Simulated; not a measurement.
## A series of runs on TiSi₂ (Fddd, 6 atoms in the cell)

```xyz
6
Lattice="0.0000 4.1220 4.2676 2.3921 0.0000 4.2676 2.3921 4.1220 0.0000" Properties=species:S:1:pos:R:3 pbc="T T T"
Ti     2.3921     4.1220     4.2676
Ti     3.5882     6.1831     6.4014
Si     2.3921     6.9038     4.2676
Si     2.3921     1.3402     4.2676
Si     1.1961     3.4013     2.1338
Si     1.1961     0.7208     2.1338
```

Base run A: the program with PBE, PAW files, self-consistent single point.

Its settings: kpoints.mp_grid.grid = 11 11 11; hamiltonian.xc = pbe; hamiltonian.pseudopotentials = {kind: paw} (an earlier, softer set of the program's PAW files); scf.occupations.method = cold; scf.occupations.width = 0.0073 Ry.

The starting cell comes from a database of computed structures (which also holds hypothetical and non-ambient phases and stackings), without a prior relaxation at this level. Its lattice was rescaled by a random factor within 2.5 % of one. Spin polarisation is off. The program's pressure includes its estimate of the finite-basis (Pulay) stress.

ΔF is the free energy per atom less that of run A. 

Run A gave: pressure (GPa) 1.56; largest force (eV/Å) 0.017; TS (meV/atom) -0.1.

Runs:
- B: scf.occupations.width = 0.0001 Ry
- C: scf.occupations.width = 0.0007 Ry
- D: scf.occupations.width = 0.0018 Ry
- E: scf.occupations.width = 0.0037 Ry
- F: scf.occupations.width = 0.011 Ry
- G: scf.occupations.width = 0.0147 Ry
- H: scf.occupations.width = 0.022 Ry
- I: scf.occupations.width = 0.0367 Ry

**Question.** What does run G change against A?

**Answer.** The free energy stays essentially unchanged (within 1 meV/atom), the pressure moves little (1.56 to 1.57 GPa) and the largest force goes from 0.017 to 0.029 eV/Å.

**Question.** What does run C change against A?

**Answer.** The free energy hardly moves (within 1 meV/atom), the pressure stays at 1.56 GPa and the largest force goes from 0.017 to 0.006 eV/Å.

**Question.** What does run F change against A?

**Answer.** The free energy stays essentially unchanged (within 1 meV/atom), the pressure moves little (1.56 to 1.57 GPa) and the largest force goes from 0.017 to 0.024 eV/Å.

```csv
run,ΔF (meV/atom),pressure (GPa),largest force (eV/Å),TS (meV/atom)
A,0.00,1.56,0.017,-0.1
B,-0.11,1.56,0.006,0.0
C,-0.11,1.56,0.006,0.0
D,-0.10,1.56,0.007,0.0
E,-0.08,1.56,0.009,-0.1
F,0.02,1.57,0.024,0.0
G,0.05,1.57,0.029,-0.2
H,0.44,1.57,0.032,-2.2
I,4.2,1.48,0.044,-17.1
```

Left out of this page: 1 run of the series unsound by tests on forces, stress, charge or solver warnings.

Keys are those of the program.
